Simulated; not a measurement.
Base system: Pd in the fcc (Cu type) structure (space group Fm-3m, No. 225; a = 3.9455 Å; relaxed with 0.1 eV smearing). Axes: x, y, z lie along the cube axes.

Structures relaxed with plane-wave PAW DFT at the PBE level (unnamed code 420 eV), scalar-relativistic without spin-orbit coupling.

Base:

Simulated powder pattern, Cu Kα1, λ = 1.54056 Å (kinematic, ideal powder, no thermal factors, no anomalous dispersion; the 10 strongest lines at most, above 2 %, up to 2θ = 90°):

| 2θ (°) | I/Imax (%) | hkl |
|---|---|---|
| 39.53 | 100 | (111) |
| 45.97 | 48 | (200) |
| 67.04 | 29 | (220) |
| 80.71 | 34 | (311) |
| 85.11 | 10 | (222) |

Modification: a pure shear with ε_xy = ε_yx = 0.0086; the atoms relax in the strained cell.

After the change:

Simulated powder pattern, Cu Kα1, λ = 1.54056 Å (kinematic, ideal powder, no thermal factors, no anomalous dispersion; the 10 strongest lines at most, above 2 %, up to 2θ = 90°):

```json
[
 {"2θ (°)": "39.29", "I/Imax (%)": "100", "hkl": "(111)"},
 {"2θ (°)": "39.77", "I/Imax (%)": "97", "hkl": "(1 -1 1)"},
 {"2θ (°)": "45.97", "I/Imax (%)": "94", "hkl": "(002)"},
 {"2θ (°)": "66.39", "I/Imax (%)": "9.8", "hkl": "(220)"},
 {"2θ (°)": "67.04", "I/Imax (%)": "38", "hkl": "(202)"},
 {"2θ (°)": "80.26", "I/Imax (%)": "23", "hkl": "(311)"},
 {"2θ (°)": "80.56", "I/Imax (%)": "11", "hkl": "(113)"},
 {"2θ (°)": "80.86", "I/Imax (%)": "11", "hkl": "(1 -1 3)"},
 {"2θ (°)": "81.17", "I/Imax (%)": "22", "hkl": "(3 -1 1)"},
 {"2θ (°)": "84.51", "I/Imax (%)": "10", "hkl": "(222)"}
]
```

The indices refer to the base's conventional cell; one index is shown for lines that coincide. The space group is now Immm (No. 71).

Stability against distortions was not tested. All final runs are without spin polarisation.
